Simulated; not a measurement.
# Zone-centre phonon calculation of a (001) slab of Ru (cut from a parent of space group no. 194; 4 atoms in the cell) at several settings

```yaml
crystal:
  lattice:
    - [2.67723, 0.00000, 0.00000]
    - [-1.33862, 2.31855, 0.00000]
    - [0.00000, 0.00000, 18.40220]
  atoms:
    - { symbol: Ru, position: [0.33333, 0.66667, 0.44202] }
    - { symbol: Ru, position: [0.66667, 0.33333, 0.32605] }
    - { symbol: Ru, position: [0.33333, 0.66667, 0.67395] }
    - { symbol: Ru, position: [0.66667, 0.33333, 0.55798] }
```

Base: PBE, PAW files. Its settings: basis.ecutwfc = 420 eV; kpoints.mp_grid.grid = 11 11 1; hamiltonian.xc = pbe; hamiltonian.pseudopotentials = {kind: paw} (an earlier, softer set of the program's PAW files); scf.occupations.method = cold; scf.occupations.width = 0.1 eV.

Each line gives the change from the base single point and the result:

- scf.convergence.dr2_threshold: default (1e-07 eV in the single point, 1e-11 eV in the phonon run) → 0.0001 eV; phonons.method: default → dfpt: zone-centre frequencies (cm⁻¹; negative means imaginary) 0, 0, 0, 75, 75, 142, 142, 143, 189, 189, 208, 262.
- phonons.method: default → dfpt: zone-centre frequencies (cm⁻¹; negative means imaginary) 0, 0, 0, 75, 75, 142, 142, 143, 189, 189, 208, 262.

The starting cell comes from a database of computed structures (which also holds hypothetical and non-ambient phases and stackings), without a prior relaxation at this level. The slab is cut from that crystal, and its faces are unrelaxed. Its lattice was rescaled in the plane by a random factor within 2.5 % of one. Spin polarisation is off.

The frequencies belong to this unrelaxed cell.

Left out of this page: 1 run of the series outside the window shown, repeating another row's setting, or not comparable.

Keys are those of the program.
